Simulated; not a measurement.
Computed with r2SCAN (PAW, no SOC).

One of the cells below gave these results:

- Band gap = 1.86 eV
- Gap character = direct at X

Cell A:

```yaml
crystal:
  lattice:
    - [3.87974, 0.00000, 0.00000]
    - [0.00000, 3.87974, 0.00000]
    - [0.00000, 0.00000, 3.87974]
  atoms:
    - { symbol: Pb, position: [0.00000, 0.00000, 0.00000] }
    - { symbol: Ti, position: [0.50000, 0.50000, 0.50000] }
    - { symbol: O, position: [0.00000, 0.50000, 0.50000] }
    - { symbol: O, position: [0.50000, 0.50000, 0.00000] }
    - { symbol: O, position: [0.50000, 0.00000, 0.50000] }
```

Cell B:

```yaml
crystal:
  lattice:
    - [3.92305, 0.00000, 0.00000]
    - [0.00000, 3.92305, 0.00000]
    - [0.00000, 0.00000, 3.92305]
  atoms:
    - { symbol: Pb, position: [0.00000, 0.00000, 0.00000] }
    - { symbol: Ti, position: [0.50000, 0.50000, 0.50000] }
    - { symbol: O, position: [0.00000, 0.50000, 0.50000] }
    - { symbol: O, position: [0.50000, 0.50000, 0.00000] }
    - { symbol: O, position: [0.50000, 0.00000, 0.50000] }
```

Cell C:

```yaml
crystal:
  lattice:
    - [3.83330, 0.00000, 0.00000]
    - [0.00000, 3.83330, 0.00000]
    - [0.00000, 0.00000, 3.83330]
  atoms:
    - { symbol: Pb, position: [0.00000, 0.00000, 0.00000] }
    - { symbol: Ti, position: [0.50000, 0.50000, 0.50000] }
    - { symbol: O, position: [0.00000, 0.50000, 0.50000] }
    - { symbol: O, position: [0.50000, 0.50000, 0.00000] }
    - { symbol: O, position: [0.50000, 0.00000, 0.50000] }
```

Q: Which cell is it?

A: Cell A, TiPbO$_{3}$ in the cubic perovskite structure (space group Pm-3m, No. 221). The others: cell B has band gap 1.91 eV and is direct at X only to within a few meV (1.908 eV from X to Γ, 1.913 eV at X), since its lowest conduction band is almost flat from Γ to X; cell C has band gap 1.79 eV and gap character direct at X.

Spin-orbit coupling is missing from the scalar runs, and it is large for Pb. The cells were relaxed under pressure: A at 9 GPa, B at 1.8 GPa and C at 18 GPa. Each relaxation kept the cubic symmetry of its starting cell; stability was not tested. The cell may lie outside the range where this phase exists. Run without spin polarisation: TiPbO3.
